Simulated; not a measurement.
ZrN: point defects

The parent structure is a 16-atom supercell of ZrN in the rock salt structure (space group Fm-3m, No. 225; a = 4.553 Å) at its relaxed geometry.

One neutral defect a cell, atoms relaxed at fixed cell.

Calculations: DFT with PBEsol, PAW potentials and a 420 eV plane-wave cutoff, spin-orbit coupling left out, earlier PAW set.

| variant | largest displacement of a host atom from its site in the perfect cell | pressure |
|---|---|---|
| perfect supercell | – | 0.0 GPa |
| N interstitial (started 1.78 Å from the nearest host atom) | 0.24 Å | 16.0 GPa |
| N vacancy, symmetric start | 0.05 Å | 0.4 GPa |
| N on a Zr site (antisite), symmetric start | 0.12 Å | -0.4 GPa |
| Be on a Zr site | 0.17 Å | -4.9 GPa |

The cell is small, so the values are those of an ordered compound at a high defect concentration; dilute-limit values will differ. Defects with a symmetric start kept the site's symmetry and may sit on a saddle; the others started slightly shaken. All final runs are without spin polarisation. An odd electron count without spin: Zr8N9, Zr8N7 and Zr7N9.
